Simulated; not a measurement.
Consider the following.

End structure of a constructed model of the (111) surface of silicon, (√3x√3)R30° Sn adatom at T4 (bottom of the slab: 3 H on 3 bottom sites):

```xyz
28
Lattice="5.8018 3.3497 0.0000 -5.8018 3.3497 0.0000 0.0000 0.0000 30.0000" Properties=species:S:1:pos:R:3 pbc="T T T"
Si     0.0000     0.0000     9.7028
Si    -1.9339     3.3497     9.7028
Si     1.9339     3.3497     9.7028
Si    -3.8679     2.2331    10.4924
Si     0.0000     2.2331    10.4924
Si     3.8679     2.2331    10.4924
Si    -3.8794     2.2398    12.8548
Si     0.0000     2.2199    12.8548
Si     3.8794     2.2398    12.8548
Si    -1.9542     1.1283    13.6425
Si     1.9542     1.1283    13.6425
Si     0.0000     4.4428    13.6425
Si    -1.9810     1.1437    16.0142
Si     1.9810     1.1437    16.0142
Si     0.0000     4.4119    16.0142
Si     0.0000     0.0000    16.5369
Si    -1.9339     3.3497    16.8977
Si     1.9339     3.3497    16.8977
Si     0.0000     0.0000    18.8512
Si    -1.9339     3.3497    19.3199
Si     1.9339     3.3497    19.3199
Si    -3.9864     2.3015    19.9468
Si     0.0000     2.0963    19.9468
Si     3.9864     2.3015    19.9468
H      0.0000     0.0000     8.1985
H     -1.9339     3.3497     8.1991
H      1.9339     3.3497     8.1991
Sn     0.0000     0.0000    21.7947
```

Slab: 28 atoms, 13.6 Å thick at the start with caps and adatoms (thin: gaps and levels are the slab's own); k 5x5x1, smearing 0.025 eV, dipole-corrected; 6 atoms held, the rest relaxed; symmetry of the start imposed; spin-polarised, no spin-orbit, no U. The slab shows no gap on its mesh. The starting moment vanished. In PBE it is, or lies within 0.01 eV a 1x1 cell of, the lowest of the 2 structures of its composition computed so far; subsurface sites and larger cells were not tried.

Task: Give the work function of the top face at the level PBE.

Result: 4.17 eV
